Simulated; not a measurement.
Worked example: self-consistent single point of HgI2 (Cmc2_1, 6 atoms in the cell) in the unnamed code.

Method: PBEsol, PAW files made with PBE (plane waves; the unnamed code).

The change in words: lattice scaled by 0.98. Reference geometry:
```xyz
6
Lattice="2.4666 -3.7021 0.0000 2.4666 3.7021 0.0000 0.0000 0.0000 13.9043" Properties=species:S:1:pos:R:3 pbc="T T T"
Hg     2.4666    -1.1588     0.0174
Hg     2.4666     1.1588     6.9695
I      2.4666    -0.7600     8.7750
I      2.4666     0.7600     1.8229
I      2.4666     3.0730     5.1577
I      2.4666    -3.0730    12.1098
```

Reference input (self-consistent single point, DFT, PBEsol, plane waves, PAW files made with PBE): basis.ecutwfc = 30.9 Ry; kpoints.mp_grid.grid = 4 4 1; hamiltonian.xc = pbesol; hamiltonian.pseudopotentials = {kind: paw} (the program's default PAW files); scf.occupations.method = fixed. This run's input differs from it in these lines:

```diff
@@ -3,5 +3,5 @@
   lattice:
-    - [2.466567, -3.702109, 0.000000]
-    - [2.466567, 3.702109, 0.000000]
-    - [0.000000, 0.000000, 13.904282]
+    - [2.417236, -3.628067, 0.000000]
+    - [2.417236, 3.628067, 0.000000]
+    - [0.000000, 0.000000, 13.626196]
   atoms:
```

The program printed (abridged):

```
SCF iter   1: F=—  HF=-57073.000021 eV  |F-HF|=—  |Δ(HF+E_count)|=         —  Δρ=3.72e-2  dr2=7.34e0  ethr=3.10e-3  ⟨swp⟩=4.9  Hψ=1487  notcnv=0  defer=57
all-band conjugate gradients solve this SCF's bands
preconditioner: auto → Resta (q_TF=auto, 2.390 Å⁻¹)
SCF iter   2: F=—  HF=-57070.948487 eV  |F-HF|=—  |Δ(HF+E_count)|=    2.05e0  Δρ=1.06e-2  dr2=3.49e-1  ethr=3.10e-3  ⟨swp⟩=3.0  Hψ=727  notcnv=0  defer=63
   [... lines left out ...]
SCF iter   6: F=—  HF=-57070.940303 eV  |F-HF|=—  |Δ(HF+E_count)|=   1.82e-4  Δρ=9.11e-5  dr2=3.95e-5  ethr=2.31e-7  ⟨swp⟩=3.0  Hψ=786  notcnv=0  defer=63
SCF iter   7: F=—  HF=-57070.940572 eV  |F-HF|=—  |Δ(HF+E_count)|=   2.69e-4  Δρ=2.36e-5  dr2=2.01e-6  ethr=3.66e-8  ⟨swp⟩=2.0  Hψ=614  notcnv=0  defer=63
SCF iter   8: F=—  HF=-57070.940577 eV  |F-HF|=—  |Δ(HF+E_count)|=   5.04e-6  Δρ=8.44e-6  dr2=2.45e-7  ethr=1.86e-9  ⟨swp⟩=2.0  Hψ=751  notcnv=0  defer=63
SCF iter   9: F=-57070.940577 eV  HF=-57070.940577 eV  |F-HF|=6.09e-8  |Δ(HF+E_count)|=   5.90e-7  Δρ=2.27e-6  dr2=2.39e-8  ethr=9.26e-11  ⟨swp⟩=18.3  Hψ=2722  notcnv=0
SCF 1 converged in 9 iterations: F = -57070.940577 eV  dr2 = 2.39e-8
Free energy (F): -57070.940577 eV
Internal energy: -57070.940577 eV  (E = F + TS)
E sigma→0 (E₀):  -57070.940577 eV
Fermi energy:    5.248335 eV
--- Forces (eV/Å), atoms counted from 1 ---
  atom   1  Hg     0.00000000     0.00052655    -0.00054158
  atom   2  Hg     0.00000000    -0.00052655    -0.00054158
  atom   3  I      0.00000000    -0.36444820     0.38951131
  atom   4  I      0.00000000     0.36444820     0.38951131
  atom   5  I      0.00000000     0.36343707    -0.38896903
  atom   6  I      0.00000000    -0.36343707    -0.38896903
--- Stress (GPa, compression-positive) ---
        0.250711       0.000000       0.000000
        0.000000       2.166446       0.000000
        0.000000       0.000000       1.819803
  P = ⅓ Tr σ = 1.4123 GPa (14.123 kbar)
  The stress holds the Pulay correction. Without it, at fixed plane waves, as pw.x and ABINIT print it: P = 1.3894 GPa
```

The run converged in 9 iterations. Against the reference run the free energy goes up by 7.1 meV/atom, the pressure goes from -0.39 to 1.41 GPa, the largest force goes from 0.042 to 0.533 eV/Å and the gap on the mesh goes from 2.173 to 2.234 eV.

The starting cell comes from a database of computed structures (which also holds hypothetical and non-ambient phases and stackings), without a prior relaxation at this level. Its lattice was rescaled by a random factor within 2.5 % of one. For this run, on top of that: lattice scaled by 0.98. Spin-orbit coupling is off. The unnamed code's pressure includes its estimate of the finite-basis (Pulay) stress.

Keys are those of the unnamed code.
